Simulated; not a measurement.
The reference is BPO$_{4}$ (space group I-4, No. 82; a = 4.3785 Å, c = 6.6667 Å). Axes: x, y, z lie along a, b, c of the conventional cell.

One thing is altered: strain tensor (xx, yy, zz, yz, xz, xy) = (+0.10, −0.87, −1.72, −1.31, −0.02, +0.72) %; the atoms relax in the strained cell.

Levels (PAW): PBEsol (420 eV, without spin-orbit coupling); r2SCAN (500 eV, no SOC).

The geometry is relaxed with PBEsol.

- PBEsol smallest direct gap = 7.66 eV
- PBEsol pressure = 1.88 GPa
- PBEsol band gap = 7.34 eV

Question: How does going to r2SCAN change the smallest direct gap, pressure and band gap?

Answer: The smallest direct gap grows by 0.82 eV (7.66 eV → 8.48 eV); the pressure falls by 2.57 GPa (1.88 GPa → -0.69 GPa); the band gap rises by 0.82 eV, from 7.34 eV to 8.16 eV.

Single points use the geometry relaxed with PBEsol. Their cutoffs differ, which shifts pressures a little. No phonon test of stability was made.
